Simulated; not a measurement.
## Worked sum: formation energy of SrGa2 (P6/mmm) from the elements

This concerns the formation energy of SrGa2 (P6/mmm) from the elements. Reaction: 2 Ga (Cmce) + Sr (fcc) → SrGa2 (P6/mmm). A negative value means that the right-hand side lies lower. The value is per atom of the solid.

SrGa2 (P6/mmm), 3 atoms in the cell; this is a cell whose start was taken from, or built on, an entry of a structure database, and that this text hasn't matched to a measured one. Conventional cell: a = 4.367 Å, b = 4.367 Å, c = 4.780 Å, α = 90.00°, β = 90.00°, γ = 120.00°.

Setting: static, neutral cells (PAW) whose structures rest at the PBE level. The program runs with its default PAW set. Other levels take these structures. The lattices are those relaxed with PBE, so at other levels the solids can be strained, which adds to the spread. A dispersion term (D3(BJ), or D4 for r2SCAN) was computed beside these levels and is taken off wherever the name lacks it.

Total energies of the cells in eV, at zero smearing width. They compare only within one column; the weights balance every element.

```json
[
 {"cell": "SrGa2 (P6/mmm)", "atoms": "3", "weight": "+2", "PBE": "-11111.76964", "PBEsol": "-10980.14121"},
 {"cell": "Ga (Cmce)", "atoms": "4", "weight": "−1", "PBE": "-15132.08234", "PBEsol": "-14972.75439"},
 {"cell": "Sr (fcc)", "atoms": "1", "weight": "−2", "PBE": "-3544.22153", "PBEsol": "-3492.20710"}
]
```

PBE: 2 × (-11111.76964) − (-15132.08234) − 2 × (-3544.22153) = -3.014 eV; dividing by 6 atoms gives -0.50 eV/atom.

PBEsol: 2 × (-10980.14121) − (-14972.75439) − 2 × (-3492.20710) = -3.114 eV; dividing by 6 atoms gives -0.52 eV/atom.

What follows from the PBE value: A formula unit of SrGa2 has 3 atoms, so it forms with -0.5023 × 3 = -1.507 eV, or -145.4 kJ/mol at 96.485 kJ/mol per eV.
